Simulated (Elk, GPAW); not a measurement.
An Elk input for a self-consistent single point of Hf2HC (R-3m, 4 atoms in the cell) (DFT, PBEsol, all-electron FP-LAPW, Elk's shipped species files, APW+lo basis with extra local orbitals):

```
tasks
  0

xctype
  22

rgkmax
  7.5

gmaxvr
  16.0

nxlo
  2

lorbcnd
  .true.

rmtscf
  0.88

lmaxi
  2

stype
  0

swidth
  0.00999582

maxscl
  100

avec
    3.1741918350    1.8326205104    9.9883477427
   -3.1741918350    1.8326205104    9.9883477427
    0.0000000000   -3.6652410208    9.9883477427

atoms
  3
  'Hf.in'
  2
  0.7554470000  0.7554470000  0.7554470000    0.0 0.0 0.0
  0.2445530000  0.2445530000  0.2445530000    0.0 0.0 0.0
  'H.in'
  1
  0.0000000000  0.0000000000  0.0000000000    0.0 0.0 0.0
  'C.in'
  1
  0.5000000000  0.5000000000  0.5000000000    0.0 0.0 0.0

ngridk
  11 11 11
```

### Question
Give the GPAW input for the same structure, mesh, smearing and functional.

### Answer
One input that does it (others would too):

```python
from ase import Atoms
from ase.units import GPa
from gpaw import GPAW, PW

atoms = Atoms(['Hf', 'Hf', 'H', 'C'],
              cell=[[1.679710, 0.969781, 5.285606],
                    [-1.679710, 0.969781, 5.285606],
                    [0.000000, -1.939562, 5.285606]],
              scaled_positions=[[0.755447, 0.755447, 0.755447],
                                [0.244553, 0.244553, 0.244553],
                                [0.000000, 0.000000, 0.000000],
                                [0.500000, 0.500000, 0.500000]],
              pbc=True)

calc = GPAW(mode=PW(950),
            xc='PBEsol',
            kpts=(11, 11, 11),
            occupations={'name': 'methfessel-paxton', 'width': 0.272, 'order': 0},
            nbands=-8,
            convergence={'density': 1e-05},
            symmetry={'symmorphic': False, 'tolerance': 0.0005},
            maxiter=100,
            txt='-')

atoms.calc = calc

energy = atoms.get_potential_energy()
print('Energy (eV):', round(energy, 6))
forces = atoms.get_forces()
print('Forces (eV/Ang):')
print(forces.round(5))
stress = atoms.get_stress()
print('Stress (GPa, Voigt):', (stress / GPa).round(4))
```

Basis settings and potentials, where a program has them, do not carry over. This input uses DFT PBEsol, plane waves, GPAW PAW datasets PBEsol (made by gpaw-setup).

The starting cell comes from a database of computed structures (which also holds hypothetical and non-ambient phases and stackings), without a prior relaxation at this level. Its lattice was rescaled by a random factor within 2.5 % of one.
